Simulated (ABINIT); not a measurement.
A self-consistent single point of Li3Ag (I4mm, 4 atoms in the cell) with ABINIT.

Method of the run: PBEsol, norm-conserving pseudopotentials (PseudoDojo nc-sr-04 PBEsol standard) (plane waves; ABINIT).

The change in words: lattice scaled by 0.98; ngkpt: 5 5 5 → 6 6 6. Reference geometry:
```
Li3Ag
1.0
   -2.10280     2.10280     3.65758
    2.10280    -2.10280     3.65758
    2.10280     2.10280    -3.65758
Li Ag
3 1
Direct
  0.25000   0.75000   0.50000
  0.75000   0.25000   0.50000
  0.50684   0.50684   0.00000
  0.00000   0.00000   0.00000
```

Reference input (self-consistent single point, DFT, PBEsol, plane waves, norm-conserving pseudopotentials (PseudoDojo nc-sr-04 PBEsol standard)): pseudos = [Li.upf, Ag.upf]; ecut = 41 Ha; ixc = -116133; occopt = 7; tsmear = 0.00367493 Ha; ngkpt = 5 5 5; nshiftk = 1; shiftk = 0 0 0; potentials = PseudoDojo nc-sr-04 PBEsol standard; nband = 19; kptopt = 1; nstep = 80. This run's input differs from it in these lines:

```diff
@@ -5,5 +5,5 @@
 rprim
-        -2.1027980000    2.1027980000    3.6575790000
-         2.1027980000   -2.1027980000    3.6575790000
-         2.1027980000    2.1027980000   -3.6575790000
+        -2.0607420000    2.0607420000    3.5844270000
+         2.0607420000   -2.0607420000    3.5844270000
+         2.0607420000    2.0607420000   -3.5844270000
 natom 4
@@ -23,3 +23,3 @@
 kptopt 1
-ngkpt 5 5 5
+ngkpt 6 6 6
 nshiftk 1
```

Output, abridged:

```
--- !BeginCycle
solver: {iscf: 7, nstep: 80, nline: 4, wfoptalg: 0, }
tolerances: {tolvrs: 1.00E-11, }
...

     iter   Etot(hartree)      deltaE(h)  residm     vres2
 ETOT  1  -175.90656178284    -1.759E+02 1.237E-01 1.883E+03
 ETOT  2  -176.11536710473    -2.088E-01 6.919E-03 2.433E+03
 ETOT  3  -176.37470803378    -2.593E-01 5.142E-03 6.884E+01
 ETOT  4  -176.37777968406    -3.072E-03 1.146E-03 2.473E+01
 ETOT  5  -176.37967196924    -1.892E-03 1.503E-04 1.204E+00
   [... 3 lines left out ...]
 ETOT  9  -176.37975887343    -7.021E-09 8.312E-05 3.996E-06
 ETOT 10  -176.37975887374    -3.090E-10 1.413E-04 2.539E-09
 ETOT 11  -176.37975887374     6.878E-12 7.425E-05 1.122E-10
 ETOT 12  -176.37975887374    -7.901E-12 2.432E-05 2.150E-12
 At SCF step   12       vres2   =  2.15E-12 < tolvrs=  1.00E-11 =>converged.

 Cartesian components of stress tensor (hartree/bohr^3)
  sigma(1 1)= -5.70013217E-05  sigma(3 2)=  0.00000000E+00
  sigma(2 2)= -5.70013217E-05  sigma(3 1)=  0.00000000E+00
  sigma(3 3)= -8.17261079E-05  sigma(2 1)=  0.00000000E+00

 ----iterations are completed or convergence reached----

 reduced coordinates (array xred) for    4 atoms
       0.250000000000      0.750000000000      0.500000000000
       0.750000000000      0.250000000000      0.500000000000
       0.506835000000      0.506835000000      0.000000000000
       0.000000000000      0.000000000000      0.000000000000
 cartesian forces (eV/Angstrom) at end:
    1      0.00000000000000     0.00000000000000     0.06403435415292
   [... lines left out ...]
 Fermi (or HOMO) energy (hartree) =   0.14770   Average Vxc (hartree)=  -0.33967
 Fermi (or HOMO) energy (eV) =   4.01920   Average Vxc (eV)=  -9.24280
   [... lines left out ...]
total_energy        : -1.76379758873744E+02
total_energy_eV     : -4.79953732384768E+03
band_energy         : -2.70195521977482E+01
...

-Cartesian components of stress tensor (GPa)         [Pressure=  1.9195E+00 GPa]
- sigma(1 1)= -1.67703650E+00  sigma(3 2)=  0.00000000E+00
- sigma(2 2)= -1.67703650E+00  sigma(3 1)=  0.00000000E+00
- sigma(3 3)= -2.40446470E+00  sigma(2 1)=  0.00000000E+00

 Calculation completed.
```

The run converged in 12 iterations. Against the reference run the free energy goes up by 4.7 meV/atom, the pressure goes from -0.02 to 1.92 GPa and the largest force goes from 0.111 to 0.119 eV/Å.

The starting cell comes from a database of computed structures (which also holds hypothetical and non-ambient phases and stackings), without a prior relaxation at this level. Its lattice was rescaled by up to half a per cent. One atom was moved a little off its site on purpose. For this run, on top of that: lattice scaled by 0.98.

Cost on one core of a shared machine: roughly 90 s.
